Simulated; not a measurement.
A stack in vacuum: GaN-ML (1×1) on WSe2 (1×1), started at antiparallel, no shift (WSe2 trigonal-prismatic (1H); facing Ga atop Se, held by symmetry; GaN-ML a predicted or substrate-bound sheet, here free; layers strained to one cell).

Values marked by level come from PBE+D3(BJ) (plane waves to 420 eV, PAW); PBE+D3(BJ) with spin-orbit coupling (plane waves to 420 eV, PAW); HSE06 (plane waves to 420 eV, PAW). Geometries and values that name no level are of the first. Values not marked SOC have no spin–orbit coupling. Its k-point mesh 12×12×1, Fermi–Dirac width 0.01 eV. HSE06 ran on meshes of its own (9×9×1); its edges and gaps are taken over the mesh and over extra points off it, mostly where PBE has its edges. A dipole correction is on.

Task: Predict its spacing, binding, gap and band alignment.

Result: The gap between facing atomic planes is 3.14 Å and the step of the vacuum level across the stack (top less bottom) is +0.38 eV. The in-plane strain of GaN-ML against the same sheet relaxed alone is +2.4 %. The interaction energy of the frozen layers is -28.1 meV/Å² and the interaction energy without the D3 term at this geometry comes out as +0.8 meV/Å². The PBE gap over the mesh and listed points off it is 1.67 eV, direct, the valence and conduction edges under the vacuum level of the lower face comes out as 5.07 and 3.40 eV and the HSE06 gap at the same geometry comes out as 2.13 eV. The PBE+SOC gap at the same geometry is 1.36 eV, the valence and conduction offsets, upper less lower, from the shift of the potential inside the sheets is +0.04 and +0.11 eV and the pair of offsets from the separate layers' vacuum levels is -0.19 and -0.12 eV.
